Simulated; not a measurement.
System: brucite Mg(OH)2 (model structure). Method: HSE06 (PAW).

Run with plane-wave cutoff 500 eV, 12×12×6 k mesh (along the axes of the cell as run), gaussian smearing 0.02 eV, scalar-relativistic PAW data made under PBE.

Cell (relaxed at this level):

```xyz
5
Lattice="1.5751 -2.7281 0.0000 1.5751 2.7281 0.0000 0.0000 0.0000 4.7969" Properties=species:S:1:pos:R:3 pbc="T T T"
Mg     0.0000     0.0000     0.0000
H      1.5751     0.9094     1.9910
H      1.5751    -0.9094     2.8059
O      1.5751     0.9094     1.0349
O      1.5751    -0.9094     3.7620
```

### Question
What does this level give for the band gap?

### Answer

band gap: 6.15 eV (on the SCF k mesh)

Static lattice: no zero-point or thermal effects.

Computing time: about 14 core-minutes (a rough figure).

A model structure was made by putting elements into a prototype or built by hand; here it ended with the formula and space group of a phase in our tables.
